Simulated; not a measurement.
A periodic model of amorphous IGZO (In9Ga9Zn9O36):

```
GaInZnO4
1.0
    9.26442     0.00000     0.00000
    0.00000     9.26442     0.00000
    0.00000     0.00000     9.26442
In Ga Zn O
9 9 9 36
Direct
  0.30396   0.48646   0.99159
  0.69879   0.78785   0.04986
  0.52702   0.13954   0.09397
  0.51607   0.59688   0.60007
  0.40771   0.25521   0.70073
  0.34991   0.85496   0.74150
  0.02727   0.98990   0.22957
  0.71000   0.96244   0.68206
  0.98189   0.36716   0.07829
  0.82734   0.28226   0.70498
  0.33536   0.85249   0.08353
  0.83896   0.62729   0.71801
  0.64393   0.21211   0.45052
  0.69229   0.47337   0.25736
  0.32789   0.31333   0.33613
  0.98459   0.42303   0.44894
  0.65005   0.43351   0.92084
  0.18706   0.12132   0.93145
  0.42557   0.96308   0.41832
  0.86905   0.08275   0.95498
  0.04385   0.80275   0.52911
  0.04789   0.66041   0.23295
  0.06215   0.75779   0.91894
  0.17059   0.55534   0.64675
  0.73667   0.80754   0.38589
  0.41369   0.66127   0.30712
  0.13364   0.12268   0.57265
  0.64458   0.00102   0.44847
  0.08567   0.60703   0.44226
  0.14875   0.30032   0.43320
  0.65263   0.55929   0.07520
  0.34858   0.48742   0.73067
  0.67677   0.50108   0.73107
  0.56712   0.79550   0.74057
  0.33296   0.71204   0.94169
  0.19277   0.28499   0.04853
  0.86631   0.81004   0.21828
  0.35259   0.48095   0.22228
  0.89339   0.08950   0.74215
  0.46907   0.33586   0.48763
  0.62963   0.61030   0.39053
  0.63779   0.28066   0.25138
  0.82226   0.32943   0.91082
  0.37650   0.12374   0.26850
  0.63011   0.19027   0.67627
  0.50668   0.82752   0.19001
  0.36054   0.01337   0.95541
  0.85188   0.73265   0.88615
  0.89744   0.47481   0.26442
  0.18410   0.21665   0.75616
  0.14091   0.76209   0.71671
  0.19489   0.82713   0.22329
  0.03435   0.99105   0.45232
  0.06448   0.96836   0.98384
  0.48551   0.31961   0.94014
  0.34678   0.04025   0.60462
  0.67360   0.00480   0.98276
  0.82613   0.29844   0.50116
  0.38220   0.75270   0.49601
  0.96667   0.47254   0.66990
  0.08383   0.57063   0.03598
  0.91455   0.16279   0.14798
  0.82872   0.77532   0.58025
```

Methods: PBE, scalar-relativistic without spin-orbit coupling; r2SCAN, scalar-relativistic without spin-orbit coupling; HSE06, scalar-relativistic without spin-orbit coupling. Neutral PBE cell, which sets geometry, pressure and energy: sampling: a 2×2×2 Γ-centred mesh; Fermi-Dirac width 0.02 eV; no spin polarisation. Exact exchange is cut at the faces of this 9 Å cell, which leaves hybrid gaps a finite-size error.

A CHGNet melt-quench gave the starting glass, which DFT then relaxed. O atoms were pushed apart under 1.9 Å during the dynamics, to hinder bonds among them. The hot cell started wider than the set density and was brought back towards it in steps. It is the lowest in DFT energy of 2 quenches. It is a model cell: composition and starting density were chosen by hand, and all elements were melted together. No dispersion term was used. Its density started from a set value of 5.90 and ended at 5.90 g/cm³. Cooling (nominally 260 K/ps over its main leg) ran many orders faster than in experiment, which tends to leave more defects and strain. One small periodic cell is one sample of the glass; other quenches scatter about these values. The volume was held where the preparation left it.

**Question.** Give the pressure, the energy against reference phases and the spacing of the highest filled and lowest empty levels.

**Answer.** 
- Pressure on a 2×2×2 Γ-centred mesh = -0.17 GPa
- Largest force and stress component on that mesh (the relaxation ran on the zone centre alone) = 0.09 eV/Å and 2.3 GPa
- Energy relative to spinel ZnGa2O4 + bixbyite In2O3 + wurtzite ZnO (lowest mix at this level among the phases computed, not always the ambient ones) = 0.163 eV/atom
- Level gap on a 2×2×2 Γ-centred mesh (PBE) = 0.70 eV
- Level gap at the zone centre (PBE) = 0.70 eV
- Level gap at the zone centre (r2SCAN) = 1.14 eV
- Level gap at the zone centre (HSE06) = 2.26 eV
- Distance between the nearest levels spread over more than a fifth of the atoms or a third of the atoms of their main element (six at least) (PBE, zone centre) = 0.89 eV

**Question.** At PBE and the zone centre, how localised are the states just below and above the Fermi level (participation number: the atoms over which a state spreads)?

**Answer.** The highest filled state is spread over 9.0 atoms' worth, largest on O56, with weights by element (charge in smoothed Voronoi cells) O 0.82, Zn 0.16, In 0.02. The lowest empty state is spread over 57.5 atoms' worth, largest on In3, with weights by element (charge in smoothed Voronoi cells) O 0.52, In 0.22, Zn 0.14.

At PBE the levels at the filled edge of the gap are localised (band-tail or defect states).

Neighbours within In-In 3.12 Å, In-Ga 2.90 Å, In-Zn 2.90 Å, In-O 2.86 Å, Ga-Ga 2.68 Å, Ga-Zn 2.68 Å, Ga-O 2.60 Å, Zn-Zn 2.68 Å, Zn-O 2.40 Å, O-O 1.58 Å count as bonded. Two cations that share two anions don't count as bonded, nor two that share one unless they lie closer than In-In 3.04 Å, In-Ga 2.82 Å, In-Zn 2.82 Å, Ga-Ga 2.61 Å, Ga-Zn 2.61 Å, Zn-Zn 2.61 Å.

Added carriers, by PBE, scalar-relativistic without spin-orbit coupling on the zone centre alone. Charged cells keep the cell fixed and stand in a uniform background, with no image correction, at a width of 0.01 eV; where the count is odd the moment is locked at 1 μB, unless the neutral cell bore moments. Each starts from the undistorted neutral geometry alone. PBE's self-interaction favours spread-out carriers, so it can miss traps that a hybrid finds.

**Question.** What happens at PBE when the cell takes an extra electron and the atoms relax?

**Answer.** Relaxation lowers the charged cell by 0.01 eV. The largest moves are O57 0.02 Å, O36 0.02 Å, O50 0.02 Å, O39 0.02 Å. The level that holds the added charge spreads over 57.4 atoms' worth, most on In3 (weight 0.03): a carrier spread over the cell. No bond crosses its cut-off with a change of over 0.15 Å (metal-metal contacts aside). Made neutral again at that geometry, the cell lies +0.01 eV from the neutral start.

**Question.** What happens at PBE when the cell takes a hole and the atoms relax?

**Answer.** Relaxation lowers the charged cell by 0.08 eV. The largest moves are O35 0.13 Å, O50 0.10 Å, O36 0.09 Å, Zn19 0.09 Å. The level that was emptied spreads over 10.0 atoms' worth, most on O56 (weight 0.21): a partly localised carrier. Bonds formed: Zn19-O46. Made neutral again at that geometry, the cell lies +0.16 eV from the neutral start (a closed shell was imposed there, with levels 0.36 eV apart, so this is an upper bound).

**Question.** What happens at PBE when the cell takes two holes and the atoms relax?

**Answer.** Relaxation lowers the charged cell by 0.16 eV. The largest moves are O35 0.21 Å, O34 0.14 Å, O46 0.12 Å, Zn23 0.11 Å. An empty level spread over 57.7 atoms' worth, most on In3 (weight 0.03), resembles the neutral cell's lowest empty state rather than its highest filled one, so it doesn't show where the holes sit. Bonds formed: Zn19-O46. Made neutral again at that geometry, the cell lies +0.21 eV from the neutral start (a closed shell was imposed there, with levels 0.39 eV apart, so this is an upper bound).
